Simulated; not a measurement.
Given:

```xyz
2
Lattice="0.0000 2.5811 2.5811 2.5811 0.0000 2.5811 2.5811 2.5811 0.0000" Properties=species:S:1:pos:R:3 pbc="T T T"
Be     0.0000     0.0000     0.0000
Se     1.2905     1.2905     1.2905
```

All values below come from r2SCAN with spin-orbit coupling, rigid bands (plane waves, PAW). Cell: cell and atoms relaxed with r2SCAN.

### Question
Predict the electron conductivity mass (n e² τ/σ) at 300 K, by direction if it differs.

### Answer
0.36 mₑ.

### Question
Predict the hole conductivity mass (n e² τ/σ) at 300 K, by direction if it differs.

### Answer
0.59 mₑ.

### Question
And the band gap?

### Answer
2.98 eV at this level; semilocal functionals usually fall short of the measured gap.

Rigid bands, one relaxation time for all states, no polarons.
